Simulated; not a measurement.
We consider MgO₂H₂ (P-3m1, No. 164), described by r²SCAN (PAW).

Run with plane-wave cutoff 560 eV, 12×12×8 k mesh (along the axes of the cell as run), Fermi–Dirac smearing 0.01 eV, scalar-relativistic PAW data made under PBE.

On both sides of the equilibrium volume: at 7.851 Å³/atom the pressure is 1.02 GPa and the direct gap at Γ 5.318 eV; at 8.171 Å³/atom they are -0.86 GPa and 5.071 eV. The fitted bulk modulus is 46.4 GPa.

### Question
Work out the volume deformation potential of this gap and its pressure coefficient, in two ways.

### Answer
a_V = dE_g/d ln V = (5.071 − 5.318)/ln(8.171/7.851) = -6.18 eV. Since dP = −B d ln V, dE_g/dP = −a_V/B = 133 meV/GPa. Straight from the pressures: (5.318 − 5.071)/(1.02 − (-0.86)) = 131 meV/GPa. At this level and over this range the gap at Γ widens under pressure.

The program is a code for electronic structure.
